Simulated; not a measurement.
```
KRb2ScCl6
1.0
    0.00000     5.37314     5.37314
    5.37314     0.00000     5.37314
    5.37314     5.37314     0.00000
K Rb Sc Cl
1 2 1 6
Direct
  0.50000   0.50000   0.50000
  0.75000   0.75000   0.75000
  0.25000   0.25000   0.25000
  0.00000   0.00000   0.00000
  0.77097   0.22903   0.22903
  0.22903   0.77097   0.77097
  0.22903   0.77097   0.22903
  0.77097   0.22903   0.77097
  0.22903   0.22903   0.77097
  0.77097   0.77097   0.22903
```

The cell is a database entry relaxed within its symmetry; it need not be the phase found at ambient conditions.

Problem. Is this relaxed cell dynamically stable according to harmonic phonons (finite displacements on a 2×2×2 mesh, PBEsol density-functional theory (plane waves, PAW), k mesh 4×4×4)? If not, where is the strongest instability?

Solution. No. The softest mode is 54i cm⁻¹ at q = (0.000, 0.000, 0.000) in fractions of the reciprocal vectors of this cell, almost level with the softest mode at (0, 0.5, 0.5) and its equivalents (53.9i cm⁻¹), and 8 of the 8 wave vectors of the mesh carry a mode beyond 15i cm⁻¹.

The program is an electronic-structure code.
